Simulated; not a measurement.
## HgS (zinc blende type) under epitaxial strain on (111)

In-plane vectors held, the normal and the atoms relaxed at PBE; strains carry about 0.1 % of mesh error. Materials are held in the type named, stable or not.

Values marked by level come from PBE (plane waves to 420 eV, PAW); PBE with spin-orbit coupling (plane waves to 420 eV, PAW); HSE06 (plane waves to 420 eV, PAW); HSE06 with spin-orbit coupling (plane waves to 420 eV, PAW). Geometries and values that name no level are of the first. Values not marked SOC have no spin–orbit coupling. HSE06 ran on meshes of its own (6×6×2); its edges and gaps are taken over the mesh and over extra points off it, mostly where PBE has its edges.

| in-plane lattice of | strain a1 (%) | strain a2 (%) | strain along the normal (%) | PBE gap (eV) | HSE06 gap (eV) | HSE06+SOC gap (eV) |
|---|---|---|---|---|---|---|
| BeTe | -5.47 | -5.47 | +4.92 | 0.00 | 0.19 | 0.19 |
| ZnSe | -4.32 | -4.32 | +3.85 | 0.00 | 0.24 | 0.24 |
| Ge | -3.82 | -3.82 | +3.37 | 0.00 | 0.26 | 0.26 |
| CdS | -1.08 | -1.08 | +0.93 | 0.00 | 0.32 | 0.29 |
| MgSe | +0.06 | +0.06 | ___ | 0.00 | 0.31 | 0.28 |
| ZnTe | +3.14 | +3.14 | -2.40 | 0.04 | – | – |
| CdSe | +3.41 | +3.41 | -2.56 | 0.04 | 0.25 | 0.22 |
| GaSb | +3.73 | +3.73 | -2.77 | 0.05 | 0.26 | 0.23 |
| HgSe | +4.49 | +4.49 | -3.31 | 0.07 | 0.28 | 0.25 |

**Question.** What belongs in the gaps?

**Answer.** 
- MgSe, strain along the normal (%): -0.08, which is zero within the mesh error, as the in-plane lattice nearly matches
